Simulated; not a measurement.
Base system: Ni₃Sn (space group Pmmn, No. 59; a = 4.208 Å, b = 5.258 Å, c = 4.490 Å; non-magnetic; a cell from a computed database, its experimental status unchecked). Axes: x, y, z lie along a, b, c of the conventional cell.

All numbers come from PBEsol (PAW; 420 eV plane waves; no spin-orbit coupling).

Strains are applied to the cell and any free atomic positions relax; under biaxial strain the out-of-plane vector relaxes too.

One change was made to it. Results:

The pressure (mean of the normal stresses, compression positive) goes from zero to 0.9 GPa; the band gap stays zero.

Q: Which of these changes matches the shifts?
(A) biaxial strain +1.37 %, plane normal [001], relaxed out of plane
(B) isotropic strain −0.16 %
(C) uniaxial strain ε_zz = −1.47 %
(D) isotropic strain −1.07 %

A: B, isotropic strain −0.16 %. For comparison, the pressure in the other runs: isotropic strain −1.07 % gives 6.6 GPa; uniaxial strain ε_zz = −1.47 % gives 2.9 GPa; biaxial strain +1.37 %, plane normal [001], relaxed out of plane gives -2.3 GPa.

Without a gap, meshes like the base's 11×9×10 leave anisotropic stresses uncertain by several tenths of a GPa, and small strain energies with them. Stability against distortions was not tested. Starting moments died away, wholly or in part, for the base; another magnetic solution may exist. All final runs are without spin polarisation.
